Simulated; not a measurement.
**Si on the 1x1 (101) surface of anatase TiO2 (cut with top plane O), one in a 2x1 cell, started at the site 'bridge O-O (span 2.8 Å)'**

Host crystal: anatase TiO2, with a band gap (PBE, scalar-relativistic without spin-orbit coupling).

Calculation: PBE (plane waves to 420 eV, PAW).

Set-up: 37 atoms, 9.4 Å thick at the start under the adsorbate (thin: gaps and levels are the slab's own); mesh 3x4x1; 0.01 eV smearing; dipole correction on; 14 atoms held, the rest relaxed; no symmetry held; spin-polarised, no spin-orbit, no U, no dispersion correction. The starting moment vanished. At the end it is bonded to O + Ti. In PBE it is, or lies within 0.03 eV of, the lowest of the starts that converged.

```json
{
 "adsorption_energy_against_bulk_silicon_per_atom_not_a_free_atom": "1.82 eV",
 "gap_of_the_slab_on_its_k_mesh": "0.23 eV",
 "highest_filled_level_below_the_top_vacuum_level": "4.48 eV",
 "change_of_the_step_from_the_bottom_to_the_top_vacuum_level_against_the_clean_slab": "-0.73 eV",
 "energy_released_by_relaxation": "1.77 eV",
 "height of the binding atom over the mean of the host atoms within 0.3 Å of the top one": "1.415 Å",
 "magnetic_moment_of_the_cell": "0.00 μB",
 "nearest_host_atoms_of_the_binding_atom": "O at 1.64 Å, Ti at 2.58 Å, O at 3.20 Å",
 "largest_move_of_a_host_atom": "0.26 Å",
 "note": "in the relaxation the adsorbate left its starting site by 1.0 Å",
 "cost": "about 90 core-minutes (a rough figure)"
}
```

A negative adsorption energy means that the adsorbate is more stable on the surface than in its reference.
